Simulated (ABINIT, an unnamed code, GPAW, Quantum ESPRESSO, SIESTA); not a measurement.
**Y (P-1, 2 atoms in the cell) computed with different codes at matched settings**

Self-consistent single point.

```xyz
2
Lattice="3.6426 0.0000 0.0000 -1.8213 3.1546 0.0000 0.0000 0.0000 5.8792" Properties=species:S:1:pos:R:3 pbc="T T T"
Y      0.0011     2.1012     1.4820
Y      1.8202     1.0533     4.3972
```
Moments meant for the start (each program seeds them in its own way; μB, in the order of the atoms Y Y): 1.0 1.0.

All programs got the same cell, k-point mesh and kind of occupations, and the same starting moments (in the unnamed code's words: kpoints.mp_grid.grid = 6 6 3; magnetization.spin_polarized = true; scf.occupations.method = gaussian; scf.occupations.width = 0.0073 Ry); potentials, basis and cutoffs are each program's usual ones.

| code | model | pressure (GPa) | largest force (eV/Å) | k-points | cutoff |
|---|---|---|---|---|---|
| ABINIT | PBE, norm-conserving pseudopotentials (PseudoDojo nc-sr-05 PBE standard) | -1.39 | 0.067 | 56 | 72 Ry |
| GPAW | PBE, GPAW PAW datasets PBE (gpaw-data 1.0.1) | -1.42 | 0.065 | 56 | 600 eV |
| unnamed code | PBE, default PAW files | -1.39 | 0.067 | 56 | 30.9 Ry |
| Quantum ESPRESSO | PBE, GBRV 1.5 ultrasoft (PBE) pseudopotentials | -1.47 | 0.067 | 56 | 40 Ry |
| SIESTA | GGA PBE, numerical atomic orbitals DZP, PseudoDojo PBE standard norm-conserving potentials (rewritten from UPF to PSML) | -1.56 | 0.066 | 60 | grid 400 Ry |

The spread over the programs that give each value: pressure within 0.17 GPa; largest force within 0.002 eV/Å.

The starting cell comes from a database of computed structures (which also holds hypothetical and non-ambient phases and stackings), without a prior relaxation at this level. Its atoms were displaced at random from the sites of space group no. 194. On the unnamed code's run: The starting moments vanished: the run ended non-magnetic. The program warned that a starting moment was not kept. Without a gap this mesh is coarse (it stands for a supercell whose shortest vector is 18 Å).

Question: Why do the programs differ, and what cannot be compared?

Answer: Differences of this kind can come from the potentials, where these differ, and from what each basis and cutoff leave unconverged. The zero of total energies and Fermi levels follows the potentials and each program's conventions, so they are not compared here. SIESTA uses small atom-centred bases, whose incompleteness enters pressures, forces and empty levels differently from a plane-wave cutoff. The unnamed code's pressure is given at a fixed set of plane waves, as the other plane-wave codes print theirs. The unnamed code's smearing width was typed in Ry to four decimals, so it matches the others to a few per cent. The programs reduce the same mesh by symmetry to different extents, which changes the work and not the result.

The shared mesh is coarse (it stands for a supercell whose shortest vector is 18 Å), so the values are not converged in it.

Left out of this page: Elk (not drawn, or without a comparable value); FLEUR (stopped by limits of time or memory).

The unnamed code is a quantum-chemistry and plane-wave program.

Keys are those of the unnamed code.
